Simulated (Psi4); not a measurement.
Psi4 1.11, WB97X/def2-svp: Rh(Cp)(CO)2 ([O+]#[C-]->[Rh+]<-[C-]#[O+].c1cc[cH-]c1), 15 atoms. The geometry is a generated start, not checked to be a minimum at this level.

| Property | Value |
|---|---|
| task | energy |
| method | wb97x |
| basis | def2-svp |
| memory | 3 GB |
| maxiter | 100 |
| keys of the molecule block | symmetry c1 |
| scf_type | df (default) |
| e_convergence | 1e-06 (default) |
| d_convergence | 1e-06 (default) |
| dft_radial_points | 75 (default) |
| dft_spherical_points | 302 (default) |
| effective core potentials | those of the basis set, past Kr |
| basis functions | 182 |
| grid points | 317033 |

```xyz
15

Rh     0.5621     0.6597     0.0045
C      0.2606    -1.5370     0.1920
C     -0.2258    -1.1857    -1.0913
C     -1.2604    -0.2370    -0.8915
C     -1.5330    -0.1467     0.5142
C     -0.5927    -0.9426     1.1819
H      0.9715    -2.3260     0.3957
H      0.0824    -1.6091    -2.0343
H     -1.9164     0.1376    -1.6653
H     -2.3860     0.3478     0.9537
H     -0.5850    -1.1813     2.2346
O      3.3064     1.1718     1.0868
C      2.2559     0.9522     0.6832
O      0.5293     3.4909    -0.9658
C      0.5313     2.4054    -0.5984
```

Charge 0 and multiplicity 1 are set for this test and not shown to be the ground state.

With the defaults (damping_percentage = 0, diis = true, scf_initial_accelerator = adiis, level_shift = 0, level_shift_cutoff = 0.01, diis_max_vecs = 10, soscf = false, soscf_start_convergence = 0.01, diis_start = 1, guess = auto, which took SAD) it converges in 10 SCF iterations. One run each on 2 threads, with these changes:
- damping_percentage = 60
- soscf = true, soscf_start_convergence = 0.1
- diis_max_vecs = 6
- guess = core
- diis_start = 4
- diis_max_vecs = 20
- level_shift = 0.1, level_shift_cutoff = 0.001
- scf_initial_accelerator = none
- damping_percentage = 60, diis = false, scf_initial_accelerator = none

Question: Which runs fail or end elsewhere than the default run?

Answer: No convergence: damping_percentage = 60; damping_percentage = 60, diis = false, scf_initial_accelerator = none (the run ends without SCF convergence in 100 iterations). The rest reach the solution of the defaults.

```tsv
setting	SCF iterations	JK calls	end
soscf = true, soscf_start_convergence = 0.1	6	22	same solution
the defaults	10	11	same solution
level_shift = 0.1, level_shift_cutoff = 0.001	10	11	same solution
diis_max_vecs = 20	10	11	same solution
diis_max_vecs = 6	11	12	same solution
scf_initial_accelerator = none	11	12	same solution
guess = core	16	16	same solution
diis_start = 4	20	21	same solution
damping_percentage = 60	100	101	no convergence
damping_percentage = 60, diis = false, scf_initial_accelerator = none	100	101	no convergence
```

An SOSCF iteration holds several JK calls; a Hückel guess adds calls on atoms.
